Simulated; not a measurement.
The reference is AlAs in the zinc blende structure (space group F-43m, No. 216).

```yaml
crystal:
  lattice:
    - [0.00000, 2.83713, 2.83713]
    - [2.83713, 0.00000, 2.83713]
    - [2.83713, 2.83713, 0.00000]
  atoms:
    - { symbol: As, position: [0.75000, 0.75000, 0.75000] }
    - { symbol: Al, position: [0.00000, 0.00000, 0.00000] }
```

Cartesian axes are those of the cell as printed.

Levels (PAW, earlier PAW set): PBEsol (420 eV, no spin-orbit coupling); HSE06 (420 eV, spin-orbit coupling left out).

Its gap is 1.34 eV with PBEsol and 2.09 eV with HSE06.

Modification: biaxial strain +3.56 %, plane normal [111], relaxed out of plane (Cartesian); in-plane vectors clamped, the third vector and the atoms free.

With PBEsol the gap becomes 1.12 eV.

Q: If the HSE06 correction stayed the same, what would the HSE06 gap be, and what does the HSE06 run give?

A: A rigid correction of +0.75 eV gives 1.87 eV. The HSE06 run gives 1.84 eV, so the two effects roughly add.

Single points use the geometry relaxed with PBEsol. HSE06 was sampled on its mesh, a few special points and the semilocal edge points, so its gap is an upper bound. No phonon test of stability was made.
